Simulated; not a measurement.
Consider the energy change from cell B to cell A (net 3 H added, which with the free H atom of cell B make up the two H2 molecules of cell A, other atoms rearranged, in a slab cell with four atoms a plane). Reaction: cell B + 3 H (atom) → cell A. The sign is products less reactants.

Cell A: a slab of SiO2 (quartz, P3₂21) cut along (0001), 76 atoms, hexagonal cell of 10.04 Å (87.3 Å²), symmetry P1 within 0.02 Å, 10.2 Å thick under 15 Å of vacuum, in-plane vectors held at the crystal's; planes from bottom to top: H8O8 | Si4O4 | O4 | Si4 | O8 | Si4 | O4 × 2 | Si4 | H6O8 | H2 | H4, its two faces unlike (dipole correction applied); added, foreign or displaced atoms, above the top plane and within the planes: O bound to 2 Si at 1.62–1.63 Å; two times OH bound through O to 1 Si at 1.64 Å; H bound to 1 O at 0.99 Å; ten times H bound to 1 O at 0.98 Å; two H2 molecules above the surface with no bond to the solid, their nearest H···O contact 2.71 Å, and others; spin state with PBE: run without spin, k-point mesh 3×3×1.
```
H5O10Si4
1.0
   10.03934     0.00000     0.00000
   -5.01967     8.69432     0.00000
    0.00000     0.00000    25.66009
Si O H
16 40 20
Direct
  0.99251   0.22819   0.38835
  0.24030   0.97922   0.46328
  0.02726   0.24811   0.60733
  0.27084   0.24403   0.53353
  0.99389   0.73202   0.38770
  0.23790   0.47677   0.46337
  0.02609   0.75291   0.60863
  0.26348   0.73935   0.53404
  0.49513   0.23364   0.39387
  0.74133   0.98811   0.46179
  0.52591   0.23986   0.60333
  0.79437   0.26575   0.53195
  0.49449   0.72871   0.39254
  0.74801   0.49142   0.46195
  0.52226   0.73849   0.60344
  0.79491   0.76945   0.53220
  0.09068   0.16324   0.35712
  0.84128   0.07342   0.41002
  0.94062   0.32604   0.35021
  0.08295   0.33585   0.43845
  0.08504   0.84574   0.43606
  0.20319   0.10029   0.49279
  0.36401   0.06902   0.41681
  0.30417   0.89870   0.50370
  0.95292   0.29299   0.55763
  0.89613   0.09885   0.63883
  0.15299   0.20849   0.58128
  0.10998   0.38608   0.64944
  0.43091   0.26425   0.55726
  0.31098   0.40369   0.50361
  0.10469   0.68235   0.35553
  0.85067   0.57370   0.41037
  0.92420   0.81675   0.35066
  0.19802   0.59519   0.49364
  0.35437   0.56738   0.41554
  0.95321   0.80215   0.55959
  0.89217   0.61040   0.64187
  0.11710   0.89003   0.65032
  0.14243   0.70298   0.58085
  0.42352   0.76305   0.55890
  0.41189   0.30645   0.35723
  0.58322   0.35396   0.44113
  0.61402   0.19775   0.36018
  0.71430   0.10904   0.49656
  0.57875   0.84616   0.44166
  0.82702   0.91812   0.49733
  0.67805   0.24519   0.57978
  0.43073   0.07882   0.63621
  0.57094   0.38810   0.64293
  0.82776   0.41525   0.49724
  0.60141   0.67185   0.36284
  0.43190   0.81285   0.35272
  0.72385   0.61379   0.49642
  0.67089   0.74083   0.57818
  0.57255   0.88863   0.64280
  0.42782   0.57905   0.63724
  0.20398   0.22297   0.35489
  0.82985   0.29116   0.35052
  0.71457   0.89229   0.74676
  0.77508   0.44746   0.73097
  0.05751   0.57098   0.34981
  0.98238   0.92988   0.34994
  0.70801   0.39265   0.74774
  0.78105   0.94247   0.72901
  0.46791   0.41903   0.35487
  0.57017   0.08842   0.35213
  0.47837   0.01372   0.63804
  0.60699   0.38109   0.67756
  0.71201   0.73729   0.35578
  0.32013   0.77234   0.35146
  0.60856   0.88121   0.67737
  0.47477   0.51342   0.63897
  0.21997   0.45981   0.64538
  0.78898   0.54976   0.62782
  0.78958   0.04701   0.62738
  0.22717   0.96190   0.64517
```

Cell B: a slab of SiO2 (quartz, P3₂21) cut along (0001), 73 atoms, hexagonal cell of 10.04 Å (87.3 Å²), symmetry P1 within 0.02 Å, 10.9 Å thick under 15 Å of vacuum, in-plane vectors held at the crystal's; planes from bottom to top: H8O8 | Si4 | O4 × 2 | Si4 | O8 | Si4 | O4 × 2 | Si4 | H7O8 | H × 2, its two faces unlike (dipole correction applied); added, foreign or displaced atoms, above the top plane and within the planes: OH bound through O to 1 Si at 1.62 Å; O bound to 2 Si at 1.62–1.63 Å; OH bound through O to 1 Si at 1.64 Å; OH bound through O to 1 Si at 1.65 Å; three times H bound to 1 O at 0.99 Å; nine times H bound to 1 O at 0.98 Å; one free H atom above the surface, bound to nothing, and others; spin state with PBE: net moment 1.0 μB a cell, k-point mesh 3×3×1.
```
H17O40Si16
1.0
   10.03934     0.00000     0.00000
   -5.01967     8.69432     0.00000
    0.00000     0.00000    25.66009
Si O H
16 40 17
Direct
  0.97910   0.22754   0.39367
  0.22797   0.97737   0.46527
  0.02276   0.24000   0.61025
  0.27171   0.25026   0.53454
  0.97777   0.72739   0.39186
  0.22246   0.47726   0.46778
  0.00998   0.75606   0.61054
  0.25253   0.74132   0.53901
  0.48293   0.22754   0.39593
  0.72333   0.98304   0.46490
  0.51538   0.23865   0.60695
  0.78059   0.25755   0.53745
  0.47503   0.72675   0.39489
  0.73455   0.48157   0.46650
  0.51613   0.74979   0.60777
  0.77247   0.75778   0.53419
  0.07877   0.16348   0.36305
  0.82639   0.07193   0.41406
  0.92918   0.32652   0.35526
  0.06604   0.33323   0.44468
  0.06957   0.84665   0.43886
  0.19882   0.10388   0.49492
  0.35032   0.06206   0.41798
  0.28889   0.89478   0.50575
  0.93697   0.27895   0.56341
  0.89939   0.07336   0.63730
  0.15799   0.21809   0.58339
  0.09138   0.37141   0.65494
  0.43110   0.26979   0.55862
  0.30752   0.40767   0.50421
  0.09018   0.68200   0.35871
  0.84073   0.56736   0.41587
  0.90034   0.80596   0.35525
  0.18132   0.58966   0.50151
  0.32880   0.57096   0.41827
  0.93389   0.79062   0.55935
  0.88380   0.61798   0.64686
  0.09026   0.90922   0.64766
  0.13753   0.71499   0.58741
  0.41405   0.76878   0.56258
  0.40148   0.30654   0.36158
  0.57373   0.34150   0.44434
  0.59931   0.19222   0.36055
  0.69900   0.10286   0.50127
  0.55966   0.84631   0.44335
  0.80449   0.90551   0.49885
  0.66821   0.24073   0.58593
  0.41207   0.07533   0.63813
  0.56017   0.38485   0.64756
  0.81521   0.40889   0.50328
  0.57912   0.66207   0.36768
  0.41884   0.81145   0.35281
  0.70123   0.60065   0.49928
  0.65392   0.73180   0.58153
  0.58142   0.90338   0.64475
  0.40800   0.59097   0.64124
  0.19180   0.22379   0.36025
  0.81796   0.28903   0.35388
  0.95047   0.01636   0.64840
  0.03437   0.21138   0.77595
  0.04549   0.57065   0.35358
  0.95756   0.91883   0.35399
  0.77897   0.54849   0.63538
  0.20315   0.97208   0.64644
  0.45856   0.41946   0.36010
  0.55563   0.08299   0.35230
  0.46336   0.01352   0.64187
  0.57955   0.36713   0.68327
  0.69001   0.72563   0.36047
  0.30779   0.77478   0.35197
  0.69494   0.96914   0.64598
  0.45462   0.52667   0.64652
  0.19567   0.45930   0.65038
```

Reference: an isolated H atom (doublet) in a box of 11 × 11 × 12 Å.

All numbers come from an electronic-structure code, plane waves with PAW, its PAW set soft_1, cutoff 420 eV, 500 eV for r2SCAN. The structures are at rest with PBE, within the held lattices; other levels are single points on them. HSE06 runs on coarser k-point meshes, mended by the PBE difference between the two meshes. Neutral cells; Fermi-Dirac smearing of at most 0.05 eV in the solids, energies taken to zero width. The lattices are those relaxed with PBE, so at other levels the solids can be strained, which adds to the spread. Larger cells are relaxed from a start prepared with the learned potential CHGNet, on a coarser mesh till forces fall under 0.03 eV/Å, which some starts already meet. A dispersion term (D3(BJ), or D4 for r2SCAN) was computed beside these levels and is taken off wherever the name lacks it. Space groups of crystals are read within 0.01 Å. No zero-point or thermal terms. Cells are local rest points, mostly with their start's symmetry. No search over spin orders was made beyond those shown. Values are for these cell sizes.

### Question
Give the value at the level PBE.

### Answer
-8.84 eV, for cell B + 3 H (atom) → cell A.

### Question
List the value at the remaining levels and say how far they part.

### Answer
| Functional | value (eV) | less PBE |
|---|---|---|
| r2SCAN | -9.09 | -0.25 |
| HSE06 | -8.82 | 0.02 |

The levels shown span 0.27 eV, from r2SCAN (-9.09) to HSE06 (-8.82).
